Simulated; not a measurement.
# Response to strain in InCuS2

Consider InCuS2 in the chalcopyrite structure (space group I-42d, No. 122; a = 5.577 Å, c = 11.234 Å). Axes: x, y, z lie along a, b, c of the conventional cell.

Strains are applied to the cell and any free atomic positions relax; under biaxial strain the out-of-plane vector relaxes too; under stress the whole cell relaxes.

Levels (PAW): PBE (420 eV, no SOC); r2SCAN (500 eV, no spin-orbit coupling).

The base cell above is that of PBE; each level relaxes its own structures.

```csv
case,"band gap, PBE","band gap, r2SCAN"
"biaxial strain −3.59 %, plane normal [001], relaxed out of plane",zero,[?]
"biaxial strain +0.99 %, plane normal [001], relaxed out of plane",zero,[?]
"biaxial strain +1.27 %, plane normal [001], relaxed out of plane",zero,[?]
uniaxial strain ε_zz = −0.41 %,zero,[?]
uniaxial strain ε_zz = +1.18 %,zero,0.33 eV
"uniaxial stress, 1 GPa tension along x",zero,0.32 eV
tensor shear ε_xy = −3.60 %,zero,0.25 eV
"strain tensor (xx, yy, zz, yz, xz, xy) = (−0.61, +1.46, +0.32, +0.21, −0.02, −0.50) %",zero,0.32 eV
```

Complete the table.


- biaxial strain −3.59 %, plane normal [001], relaxed out of plane, band gap, r2SCAN: 0.36 eV
- biaxial strain +0.99 %, plane normal [001], relaxed out of plane, band gap, r2SCAN: 0.31 eV
- biaxial strain +1.27 %, plane normal [001], relaxed out of plane, band gap, r2SCAN: 0.30 eV
- uniaxial strain ε_zz = −0.41 %, band gap, r2SCAN: 0.37 eV

PBE gives no gap above 0.05 eV in any row, where r2SCAN gives 0.25 eV to 0.37 eV. The PBE column therefore can't rank the cases.

The mesh was chosen for an insulator and is coarse for the gapless case. Stability under load was not tested beyond the relaxation. All final runs are without spin polarisation. Gaps under 0.05 eV, about the width of the smearing, are given as zero. The zero and small gaps here are the functionals' error rather than a property of the material: chalcopyrite InCuS2 is a semiconductor with a measured gap well above both columns.
